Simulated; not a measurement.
## Defect calculation: P on the Si site + 1 H in silicon

Level of theory: PBE, PAW (plane waves to 420 eV). A 2×2×2 supercell of 64 sites was used; the energies come from a 2×2×2 shifted sampling of its zone. Sites at the start: the Si site; H antibonding at the neighbour. Charged cells carry a point-charge image correction with potential alignment at far atoms. Dielectric constants: PBE linear response of the host. Host gap at this level: 0.61 eV. Finite-size and sampling errors can reach tenths of an eV here. The semilocal functional narrows the gap, so deep levels can fall outside it. Spin–orbit coupling is left out. Each state is the lowest found from its start.

Formation energies E_f are given with the Fermi level at the valence-band maximum. Chemical conditions: impurity bounded by its compound with the host (Δμ(Si) = 0.00 eV, Δμ(H) = 0.00 eV, Δμ(P) = -0.23 eV, bounded by SiP2 (Pbam); H taken from its element, since no compound that bounds it was computed at this level; only phases computed here count, gases as isolated molecules at 0 K). Reference phases: H: H2 molecule in a box, P: black phosphorus, Si: silicon.

| charge | moment (μB) | point group | largest move off a lattice site (Å) | image correction with alignment (eV) | E_f, impurity bounded by its compound with the host (eV) |
|---|---|---|---|---|---|
| 0 | not spin-polarised | C3v | 0.58 | 0.00 | 0.99 |
| −1† | fractional | – | 0.57 | 0.08 | – |

† Not settled in this cell, so no level is given: charge −1: fractional moment, a level filled in part, carriers not clearly localised, level within 0.1 eV of a band edge or past it.

Point groups are those of the whole cell at tolerances of 0.03 and 0.1 Å ("near" where only the looser one holds); none is given for unsettled states.

No other site or start that was run ended lower by more than 0.1 eV.

Flagged in the runs: a doubtful potential alignment, a strain field that reaches the edge of the cell.
